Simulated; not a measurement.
An input for rock-salt YP (0 0 1) on germanium (0 0 1) (film strained to the substrate, started from cuts of the bulks):

Input:
```yaml
crystal:
  lattice:
    - [4.072870702, -0.000057926, 0.024341355]
    - [-0.00007123, 4.072870829, 0.023589551]
    - [1.869357006, -0.172986575, 28.351623348]
  atoms:
    - { symbol: Ge, position: [1.001434369, -0.084462555, 0.083544086] }
    - { symbol: Ge, position: [0.524562225, 0.094178717, 0.037123565] }
    - { symbol: Ge, position: [0.449698217, 0.43201195, 0.186262507] }
    - { symbol: Ge, position: [0.975127685, 0.414730555, 0.135423621] }
    - { symbol: Ge, position: [0.898773084, -0.072064107, 0.287970953] }
    - { symbol: Ge, position: [0.424186098, -0.06812787, 0.237152158] }
    - { symbol: Ge, position: [0.34797317, 0.431411751, 0.389628694] }
    - { symbol: Ge, position: [0.873374939, 0.428128883, 0.338807083] }
    - { symbol: Ge, position: [0.797029807, -0.086200807, 0.491349977] }
    - { symbol: Ge, position: [0.322434491, -0.068114253, 0.440522939] }
    - { symbol: Ge, position: [0.247703789, 0.593793238, 0.589626941] }
    - { symbol: Ge, position: [0.770937531, 0.414851939, 0.543229633] }
    - { symbol: P, position: [0.661170605, 0.854150543, 0.763107797] }
    - { symbol: P, position: [0.209574994, 0.329771849, 0.666677904] }
    - { symbol: P, position: [0.562676239, 0.829572784, 0.960119104] }
    - { symbol: P, position: [0.110693573, 0.353907027, 0.863674016] }
    - { symbol: Y, position: [0.160573785, 0.354161565, 0.764334969] }
    - { symbol: Y, position: [0.710522668, 0.841800822, 0.664751229] }
    - { symbol: Y, position: [0.061851609, 0.341644012, 0.962009114] }
    - { symbol: Y, position: [0.611459608, 0.853835761, 0.862463407] }
basis:
  ecutwfc: 500
  ecutrho_ratio: 4
  xc_grid: 4
kpoints:
  mp_grid: { grid: [8, 8, 1] }
hamiltonian:
  xc: r2scan
  dispersion: none
  pseudopotentials: { kind: paw }
scf:
  n_extra_bands: 34
  occupations: { method: fermi_dirac, width: 0.05 }
  convergence: { dr2_threshold: 0.000000001 }
output:
  eigenvalues: true
```

Calculation: r2SCAN (plane waves to 500 eV, PAW). Spin–orbit coupling is left out; the runs are not spin-polarised. Its k-point mesh 8×8×1, Fermi–Dirac width 0.05 eV.

Write the closing report of this run, without the band table and long remarks, to eight decimals at most.


```
SCF converged after 13 iterations
Free energy (F): -70123.044286 eV
Harris-Foulkes:  -70123.044286 eV  (|F-HF|=3.20e-10)
Internal energy: -70123.037759 eV  (E = F + TS)
E sigma→0 (E₀):  -70123.041023 eV
Entropy (-TS):   -0.006527 eV (-0.326 meV/atom)
Fermi energy:    8.470144 eV
--- Per-component energies (eV) ---
  E_band       = -2377.058682
  E_kinetic    = 2823.897690
  E_local      = -51061.055697  (includes V_loc(G=0)·N_el)
  E_nonlocal   = 5362.753508
  E_hartree    = 23239.886295
  E_xc         = -1736.962123
  E_vxc        = -1964.670675  (∫ρ·V_xc dr)
  E_paw        = -38071.576738  (= ΣΔE_a)
  E_vpaw       = -4123.004631  (= ΣTr[D̂ρ^β])
  E_aug_tail   = 0.000203  (compensation charges beyond the density's cutoff)
  E_vtau       = 105.250278  (kinetic-family band-sum trace: ∫τ·v_τ [+ j·A + Jᵃ·Aᵃ] dr)
  E_ewald      = -10665.972526
  E_core_change = -14.008372  (= ΣΔE_core)
  E_smearing   = -0.006527  (= −TS)
  E_closure    = 0.000000  (closes the sum)
  Σ components = -70123.044286   (vs F -70123.044286, Δ=0.00e0)
```

Cost: about 7 core-minutes (a rough figure).
